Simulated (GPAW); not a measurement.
# Energy from pressure between two volumes: KCl (I4mm, 2 atoms in the cell)

```yaml
crystal:
  lattice:
    - [0.00000, 3.13557, 3.13557]
    - [3.13557, 0.00000, 3.13557]
    - [3.13557, 3.13557, 0.00000]
  atoms:
    - { symbol: K, position: [0.00797, 0.00797, 0.99203] }
    - { symbol: Cl, position: [0.50000, 0.50000, 0.50000] }
```

Method: PBE, GPAW PAW datasets PBE (gpaw-data 1.0.1) (plane waves; GPAW).

Settings: mode = pw; ecut = 1440 eV; xc = PBE; kpts = 3 3 3; mesh shift (steps) = 0 0 0; occupations.name = fermi-dirac; occupations.width = 0.02 eV; nbands = -8; convergence.bands = -6; symmetry.symmorphic = false. This cutoff ends a ladder whose last two steps agree within 1 meV/atom.

The second cell is the first with its lattice scaled by 0.98, at the same fractional positions.

The starting cell has typed, rounded lattice constants, without a prior relaxation at this level. Its lattice was rescaled by up to half a per cent. One atom was moved a little off its site on purpose.

| cell | volume (Å³/atom) | pressure (GPa) | F less the first cell's (meV/atom) |
|---|---|---|---|
| first | 30.8281 | 1.00 | 0.00 |
| second | 29.0152 | 2.45 | ? |

Q: Estimate the energy of the second cell from the pressures, and the bulk modulus between the two volumes.

A: With P = −dF/dV, the trapezoid gives ΔF ≈ −(P₁ + P₂)/2 · ΔV = −(1.725 GPa) · (-1.8129 Å³) = 19.52 meV/atom (1 eV/Å³ = 160.22 GPa). The modulus at fixed fractional positions is B = −ΔP/Δln V = 24 GPa, a mean over the interval; zero pressure lies outside it, so this is not the modulus at equilibrium. P(V) is curved, so the trapezoid lies high by about |ΔV|³·B·(1 + B′)/(12·V̄²) = 0.41 meV/atom for an assumed B′ = 4, which leaves 19.11 meV/atom. The runs gave 19.06 meV/atom, a miss of 0.05 meV/atom. Cases were kept where this miss is small, so the page shows the method and is no test of it.

Left out of this page: 15 runs of the series outside the window shown, repeating another row's setting, or not comparable.
